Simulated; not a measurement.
## Cost against accuracy: kpoints.mp_grid.grid for SrAlGeH (P1, 4 atoms in the cell)

```xyz
4
Lattice="4.2658 0.0000 0.0000 -2.1329 3.6943 0.0000 0.0000 0.0000 4.9673" Properties=species:S:1:pos:R:3 pbc="T T T"
Sr     0.0151     2.4724     0.0428
Al    -0.0320    -0.0121     2.2617
Ge     2.1621     1.2326     2.7750
H     -0.0123     0.0014     0.5295
```

Level of theory: HSE06, default PAW files made with PBE (plane waves).

Base settings: basis.ecutwfc = 420 eV; kpoints.mp_grid.grid = 5 5 4; hamiltonian.xc = hse06; hamiltonian.pseudopotentials = {kind: paw} (the program's default PAW files); scf.occupations.method = fixed.

Misses are taken against the tightest run, 6 6 5, which need not be fully converged itself. The energy is the free energy per atom.

Core times come from one kind of shared machine and are given to one figure; runs under 30 s give none.

The starting cell comes from a database of computed structures (which also holds hypothetical and non-ambient phases and stackings), without a prior relaxation at this level. Its atoms were displaced at random from the sites of space group no. 156. The program's pressure includes its estimate of the finite-basis (Pulay) stress.

| kpoints.mp_grid.grid | energy less reference (meV/atom) | pressure less reference (GPa) | largest difference in the force on any atom (eV/Å) | core time / reference (rough) |
|---|---|---|---|---|
| 2 2 2 | 287.35 | 0.42 | 0.559 | – |
| 3 3 2 | 66.97 | -0.04 | 0.093 | – |
| 4 4 3 | 15.42 | -0.03 | 0.033 | 0.4 |
| 5 5 4 | 3.77 | -0.02 | 0.010 | 0.9 |
| 6 6 5 | 0.00 | 0.00 | 0.000 | 1 |

The last two settings still differ by 3.8 meV/atom, so the table cannot show that the reference is converged.

Coarsest setting among those run that, with all tighter ones, holds the energy within 20 meV/atom of the reference: 4 4 3, off by 15 meV/atom; it needs about 0.4 of the reference's time.

Coarsest setting among those run that, with all tighter ones, holds the energy within 10 meV/atom of the reference: 5 5 4, off by 3.8 meV/atom; its saving against the reference is no more than about a factor of 2 in time.

The step from 4 4 3 to 5 5 4: it takes the miss in the energy from 15 to 3.8 meV/atom, for roughly 3 times the time.

Keys are those of the program.
